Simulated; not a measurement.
We consider 1T (CdI2-type) CaI2, described by PBE-D3(BJ) (PAW).

Numerical settings: plane-wave cutoff 500 eV, scalar-relativistic PAW data made under PBE.

Computed at the level's own relaxed cell.

Question: Give the computed volume per atom, lattice parameter a and lattice parameter c.

Answer: 
volume per atom: 39.31 Å³/atom
lattice parameter a: 4.432 Å
lattice parameter c: 6.933 Å

Spin–orbit coupling is not included.

It cost around 3 core-minutes (rough) of CPU time.

The program is a code for electronic structure.
